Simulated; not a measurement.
**KI with two functionals, pressure 75 GPa**

Start from KI in the rock salt structure (space group Fm-3m, No. 225; a = 7.181 Å).

(Cell as relaxed with PBE.)

Levels (PAW): PBE (420 eV, scalar-relativistic without spin-orbit coupling); r2SCAN (500 eV, without spin-orbit coupling).

Each level relaxes its own structure.

```tsv
base	PBE	r2SCAN
volume per atom	46.29 Å³	44.58 Å³
lattice parameter a	13.571 bohr	13.401 bohr
band gap	3.86 eV	4.58 eV
```

Perturbation: a hydrostatic pressure of 75 GPa.

```csv
quantity,PBE,r2SCAN
volume per atom,19.11 Å³,19.36 Å³
smallest direct gap,2.07 eV,2.63 eV
"hole mass (degenerate bands, along [100])","0.14, 0.77, 0.77 mₑ (at Γ)","0.15, 0.82, 0.82 mₑ (at Γ)"
band gap,1.27 eV,1.82 eV
```

PBE's volume per atom lies 0.25 Å³ below r2SCAN's (1.3 %); PBE's smallest direct gap lies 0.56 eV below r2SCAN's; PBE's band gap lies 0.55 eV below r2SCAN's. Neither level is exact; r2SCAN is the comparison here, not a measurement.

Spin-orbit coupling, missing from the scalar runs, can matter with I. Load acts through the strain it causes; cell and atoms are relaxed under it. Masses are band curvatures over ±0.01 Å⁻¹ around the edge. No phonon test of stability was made. The cell is held in the rock salt structure, which is hypothetical at this pressure: real KI changes to the CsCl structure at far lower pressure. No other phases were tried.
